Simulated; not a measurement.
Cell and atoms of amorphous Cu₂₄Ta₂₄: The frame is taken from the quench, at a set temperature of 300 K (mean kinetic temperature of the stretch 345 K), run with the CHGNet potential and a short-range wall. The volume is set by the preparation, not predicted. It is a model cell: composition and starting density were chosen by hand, and all elements were melted together. Levels lie close to the Fermi energy in this frame, and no moments were tried. The stretch lasted under a few ps.

```yaml
crystal:
  lattice:
    - [9.02210, 0.00000, 0.00000]
    - [0.00000, 9.02210, 0.00000]
    - [0.00000, 0.00000, 9.02210]
  atoms:
    - { symbol: Cu, position: [0.58452, 0.40361, 0.12829] }
    - { symbol: Cu, position: [0.20722, 0.37616, 0.78411] }
    - { symbol: Cu, position: [0.59215, 0.66944, 0.93377] }
    - { symbol: Cu, position: [0.23405, 0.12999, 0.95368] }
    - { symbol: Cu, position: [0.71797, 0.43375, 0.89468] }
    - { symbol: Cu, position: [0.58798, 0.91329, 0.17802] }
    - { symbol: Cu, position: [0.02430, 0.51332, 0.21271] }
    - { symbol: Cu, position: [0.04752, 0.95258, 0.40050] }
    - { symbol: Cu, position: [0.46219, 0.63192, 0.18418] }
    - { symbol: Cu, position: [0.08680, 0.11657, 0.17013] }
    - { symbol: Cu, position: [0.05031, 0.41290, 0.46604] }
    - { symbol: Cu, position: [0.46104, 0.13723, 0.12183] }
    - { symbol: Cu, position: [0.11364, 0.13513, 0.61156] }
    - { symbol: Cu, position: [0.92402, 0.91873, 0.64194] }
    - { symbol: Cu, position: [0.05083, 0.33918, 0.99975] }
    - { symbol: Cu, position: [0.48097, 0.44550, 0.37216] }
    - { symbol: Cu, position: [0.44263, 0.36954, 0.91127] }
    - { symbol: Cu, position: [0.92023, 0.17766, 0.38594] }
    - { symbol: Cu, position: [0.77214, 0.42682, 0.44119] }
    - { symbol: Cu, position: [0.82535, 0.07151, 0.14825] }
    - { symbol: Cu, position: [0.29056, 0.35198, 0.54720] }
    - { symbol: Cu, position: [0.96220, 0.10815, 0.87004] }
    - { symbol: Cu, position: [0.82693, 0.34682, 0.16748] }
    - { symbol: Cu, position: [0.65739, 0.20932, 0.32559] }
    - { symbol: Ta, position: [0.75978, 0.64460, 0.67254] }
    - { symbol: Ta, position: [0.23266, 0.60526, 0.01697] }
    - { symbol: Ta, position: [0.43473, 0.09596, 0.43169] }
    - { symbol: Ta, position: [0.80261, 0.87467, 0.92493] }
    - { symbol: Ta, position: [0.94528, 0.60209, 0.92049] }
    - { symbol: Ta, position: [0.00652, 0.80466, 0.15738] }
    - { symbol: Ta, position: [0.75359, 0.64832, 0.17550] }
    - { symbol: Ta, position: [0.91612, 0.35397, 0.70669] }
    - { symbol: Ta, position: [0.58464, 0.90302, 0.68617] }
    - { symbol: Ta, position: [0.92956, 0.68399, 0.43357] }
    - { symbol: Ta, position: [0.25985, 0.33619, 0.22547] }
    - { symbol: Ta, position: [0.27745, 0.87809, 0.55162] }
    - { symbol: Ta, position: [0.09340, 0.62210, 0.66822] }
    - { symbol: Ta, position: [0.54095, 0.71405, 0.45372] }
    - { symbol: Ta, position: [0.73654, 0.15060, 0.61343] }
    - { symbol: Ta, position: [0.39778, 0.13212, 0.72947] }
    - { symbol: Ta, position: [0.67083, 0.15481, 0.92558] }
    - { symbol: Ta, position: [0.14486, 0.86917, 0.85113] }
    - { symbol: Ta, position: [0.41969, 0.88556, 0.93115] }
    - { symbol: Ta, position: [0.38665, 0.63643, 0.71879] }
    - { symbol: Ta, position: [0.28405, 0.90402, 0.20943] }
    - { symbol: Ta, position: [0.24436, 0.62745, 0.36552] }
    - { symbol: Ta, position: [0.75051, 0.93073, 0.39927] }
    - { symbol: Ta, position: [0.56105, 0.38503, 0.64151] }
```

Method: PBE, scalar-relativistic without spin-orbit coupling (plane waves to 420 eV, PAW). Sampling: one k-point at (1/4, 1/4, 1/4); Fermi-Dirac width 0.1 eV; no spin polarisation. One k-point is coarse where levels lie close to the Fermi energy, as here: forces can move by some tenths of an eV/Å on a denser mesh.

Question: What static pressure (without the ions' kinetic part) does the frame have on this sampling and cutoff?

Answer: 4.97 GPa

Question: Predict the force on each atom.

Answer: 
| atom | Fx | Fy | Fz |
|---|---|---|---|
| Cu1 | -1.00 | -0.48 | 0.08 |
| Cu2 | -0.30 | -0.18 | 0.94 |
| Cu3 | 0.13 | -0.83 | -0.17 |
| Cu4 | 0.02 | 0.43 | 0.66 |
| Cu5 | -0.37 | 0.13 | 0.45 |
| Cu6 | 0.00 | -0.57 | -0.42 |
| Cu7 | -0.05 | -0.15 | -0.45 |
| Cu8 | 0.64 | 0.27 | -0.27 |
| Cu9 | -0.16 | 1.00 | -1.06 |
| Cu10 | -0.50 | -0.17 | 0.08 |
| Cu11 | -0.01 | -0.51 | -1.01 |
| Cu12 | -0.51 | 0.70 | 0.04 |
| Cu13 | -0.11 | 0.16 | 0.11 |
| Cu14 | 0.31 | -0.65 | 0.41 |
| Cu15 | -0.10 | -0.22 | 0.10 |
| Cu16 | 0.69 | -1.14 | 0.21 |
| Cu17 | -0.44 | 0.25 | 0.44 |
| Cu18 | 0.63 | 0.93 | 0.14 |
| Cu19 | -0.18 | 0.53 | -0.28 |
| Cu20 | 0.31 | -0.49 | 0.08 |
| Cu21 | 0.37 | 0.13 | -1.25 |
| Cu22 | 0.25 | 0.39 | -0.01 |
| Cu23 | 0.99 | -0.29 | -0.55 |
| Cu24 | -0.12 | 0.41 | -0.68 |
| Ta25 | -0.83 | -0.13 | 0.28 |
| Ta26 | 0.61 | -0.16 | -0.17 |
| Ta27 | 0.23 | 0.28 | -0.36 |
| Ta28 | -0.48 | -0.10 | -0.08 |
| Ta29 | -0.46 | -0.64 | 0.98 |
| Ta30 | 0.36 | 0.84 | -0.29 |
| Ta31 | -0.18 | -0.14 | 0.92 |
| Ta32 | -0.01 | 0.64 | 0.24 |
| Ta33 | 0.64 | -0.08 | 0.31 |
| Ta34 | 0.05 | -0.24 | -0.88 |
| Ta35 | 0.44 | 0.09 | -0.29 |
| Ta36 | -0.61 | -0.60 | 0.89 |
| Ta37 | 0.11 | 0.43 | -0.27 |
| Ta38 | 0.24 | 0.65 | -1.10 |
| Ta39 | -0.23 | -0.53 | 0.26 |
| Ta40 | -0.41 | 0.41 | 0.22 |
| Ta41 | -0.94 | 0.20 | -0.80 |
| Ta42 | -1.15 | -0.18 | 0.51 |
| Ta43 | 1.39 | 0.44 | 0.24 |
| Ta44 | 0.55 | -0.78 | 0.07 |
| Ta45 | 0.72 | -0.31 | 0.35 |
| Ta46 | -0.59 | -0.12 | 0.60 |
| Ta47 | -0.18 | -0.06 | 0.28 |
| Ta48 | 0.25 | 0.41 | 0.48 |
(forces in eV/Å)
